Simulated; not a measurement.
The parent structure is BaTiO3 in the cubic perovskite structure (space group Pm-3m, No. 221; a = 3.9699 Å). Axes: x, y, z lie along the cube axes.

It is then changed as follows: compressive biaxial strain of 1.50 % in the plane normal to [111], as in epitaxy on a mismatched substrate; the out-of-plane cell vector and the atoms relax.

Level of theory: PBEsol, PAW, cutoff 420 eV, no spin-orbit coupling.

Problem. Give the band edges at the high-symmetry points of the new zone, measured from its valence-band maximum.

Solution. 
| point | valence edge (eV) | conduction edge (eV) |
|---|---|---|
| Γ | -0.02 | 1.81 |
| T | 0.00 | 4.48 |
| H₂ | 0.00 | 4.48 |
| H₀ | 0.00 | 4.48 |
| L | -0.61 | 1.99 |
| S₀ | -0.07 | 3.76 |
| S₂ | -0.07 | 3.76 |
| F | -0.07 | 3.76 |

The gap is 1.81 eV, indirect, T → Γ.

Stability against distortions was not tested. All final runs are without spin polarisation. Many cubic perovskites are stable only at high temperature; tilts and polar distortions were not tested. This is not the structure that BaTiO3 has at room temperature and ambient pressure. Labels are those of the standard path for the cell's own space group.
